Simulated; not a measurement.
Si under load (space group Imma), the program with r2SCAN with spin-orbit coupling, rigid bands. Condition of this run: uniaxial stress along [110] of 2 GPa (compression positive) (the target of the relaxation). Band gap 0.65 eV, N_c = 2.07e19 cm⁻³ and N_v = 7.67e18 cm⁻³ at 300 K, conductivity masses along y (a = (-0.02, 2.71, 2.73) Å; b = (2.71, -0.02, 2.73) Å; c = (2.69, 2.69, 0.00) Å) of 0.333 mₑ (electrons) and 0.266 mₑ (holes). Take k_BT = 0.02585 eV.

### Question
A film of it is 8 nm thick, with its normal along y. Estimate the confinement energies in an infinite well.

### Answer
ħ²π²/(2m t²) = 0.376 eV·nm²/(m/mₑ × t²) gives 17.6 meV for electrons and 22.1 meV for holes, so the gap would widen to about 0.69 eV. Finite barriers and nonparabolic bands lower this, and with several valleys or bands the heaviest mass along the normal sets the lowest level, not this average.

### Question
Find the intrinsic carrier density and the intrinsic Fermi level.

### Answer
n_i = √(N_c N_v) exp(−E_g/2k_BT) = 1.26e19 × exp(−12.57) = 4.4e13 cm⁻³. The level lies (k_BT/2) ln(N_v/N_c) = -13 meV from mid-gap (positive towards the conduction band). Each 0.1 eV added to the gap lowers n_i by a factor of 6.9.

### Question
What built-in voltage has an abrupt junction with N_A = 1e17 and N_D = 1e17 cm⁻³, all dopants ionised?

### Answer
V_bi = E_g/e − (k_BT/e) ln(N_c N_v/(N_A N_D)) = 0.65 − 0.02585 × 9.67 = 0.40 V, for the computed gap.

Rigid bands with the computed gap, which r2SCAN puts too low for silicon, so the real n_i is far lower and the real V_bi higher; masses take one relaxation time for all states.
